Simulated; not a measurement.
Starting structure for the (111) surface of germanium, Ga on one of 1 atoms under the surface, Cl on every dangling bond (bottom of the slab: built like the top, H on every dangling bond, free).

```xyz
10
Lattice="4.0729 0.0000 0.0000 -2.0365 3.5273 0.0000 0.0000 0.0000 31.0000" Properties=species:S:1:pos:R:3 pbc="T T T"
Ge     0.0000     0.0000     9.7710
Ge     0.0000     2.3515    10.6023
Ge     0.0000     2.3515    13.0965
Ge     2.0365     1.1758    13.9279
Ge     2.0365     1.1758    16.4220
Ge     0.0000     0.0000    17.2534
Ga     0.0000     0.0000    19.7476
Ge     0.0000     2.3515    20.5790
H      0.0000     0.0000     8.2010
Cl     0.0000     2.3515    22.7990
```

All values below come from PBE (plane waves to 420 eV, PAW).

Slab: 10 atoms, 14.6 Å thick at the start with caps and adatoms; k 8x8x1, smearing 0.025 eV, dipole-corrected; 2 atoms held, the rest relaxed; held to the start's symmetry, so lower structures may exist; spin-polarised, no spin-orbit, no U. Held atoms (counted from 1): 4, 5.

Question: Which atoms move most when this structure relaxes, how far, and what energy is gained?

Answer: the energy falls by 0.051 eV. In PBE it is, or lies within 0.01 eV a 1x1 cell of, the lowest of the 2 structures of its composition computed so far; larger cells were not tried. Moves over a fifth of the largest (Å, atoms counted from 1):

```
atom    Δx    Δy    Δz
----  ----  ----  ----
Ge8   0.00  0.00  0.16
Cl10  0.00  0.00  0.11
H9    0.00  0.00  0.06
Ge1   0.00  0.00  0.05
Ge6   0.00  0.00  0.04
```

Path of the relaxation:

| step | E − E_final (eV) | largest force component (eV/Å) |
|---|---|---|
| 1 | 0.051 | 0.908 |
| 2 | 0.006 | 0.283 |
| 3 | 0.000 | 0.026 |
| 4 | 0.000 | 0.004 |
